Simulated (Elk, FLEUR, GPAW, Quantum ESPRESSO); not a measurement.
**One structure in several programs: NdAs₃ (I4/mmm, 4 atoms in the cell)**

Self-consistent single point.

```xyz
4
Lattice="-2.0944 2.0944 5.0385 2.0944 -2.0944 5.0385 2.0944 2.0944 -5.0385" Properties=species:S:1:pos:R:3 pbc="T T T"
Nd     0.0000     0.0000     0.0000
As     0.0000     2.0944     2.5192
As     2.0944     0.0000     2.5192
As     0.0000     0.0000     5.0385
```
Moments meant for the start (each program seeds them in its own way; μB, in the order of the atoms Nd As As As): 3.0 0.0 0.0 0.0.

All programs got the same cell, k-point mesh and kind of occupations, and the same starting moments (in FLEUR's words: jspins = 2; fermiSmearingEnergy = 0.00499791 Htr; mesh (inpgen div1-3) = 5 5 5); potentials, basis and cutoffs are each program's usual ones.

| code | model | size of the net moment (μB/atom) | cutoff |
|---|---|---|---|
| FLEUR | LDA (Vosko-Wilk-Nusair), all-electron FLAPW (FLEUR), scalar-relativistic valence | 0.78 | Kmax 3.9 1/bohr |
| GPAW | LDA (Perdew-Wang 92), GPAW PAW datasets LDA (gpaw-data 1.0.1) | 0.00 | 800 eV |
| Elk | LDA (PW92), all-electron FP-LAPW, Elk's shipped species files, APW+lo basis with extra local orbitals | 0.79 | rgkmax 7.5 |
| Quantum ESPRESSO | LDA (PZ), SSSP 1.1.2 efficiency (PBE) pseudopotentials | 0.76 | 50 Ry |

The net moments differ, which can mean other magnetic states; other values may part for that reason too.

The spread over the programs that give each value: size of the net moment within 0.79 μB/atom.

The starting cell comes from a database of computed structures (which also holds hypothetical and non-ambient phases and stackings), without a prior relaxation at this level. On FLEUR's run: Spin-orbit coupling is off. With one magnetic atom in the cell only a parallel order is possible. With U or open f shells several self-consistent states can exist. The f electrons are in the valence without U or exact exchange, which can misplace them near the Fermi level. Spin-orbit terms, which matter for f shells, are left out. Values depend on the basis (sphere radii, cutoffs, local orbitals), which need not be converged.

Question: Why do the programs differ, and what cannot be compared?

Answer: GPAW's run lost its starting moment and ended in a non-magnetic state, while the other three stayed magnetic at 0.76 to 0.79 μB/atom. The large spread is thus one between different self-consistent states, and GPAW's values can't be compared with the others' as if for the same state. The small differences among the three magnetic runs can come from the potentials, where these differ, and from what each basis and cutoff leave unconverged. The valence holds different numbers of electrons (FLEUR 59, GPAW 29, Quantum ESPRESSO 29). The zero of total energies and Fermi levels follows the potentials and each program's conventions, so they are not compared here. FLEUR and Elk treat all electrons, but the usual bases taken here (sphere radii, linearisation, local orbitals, empty states) were not tested for convergence, so the values are no reference for the others. The same LDA comes in different parametrisations, which differ slightly. Site moments depend on each program's spheres or projections; the total moment of the cell does not.

Left out of this page: unnamed code (with a known weakness of the program).
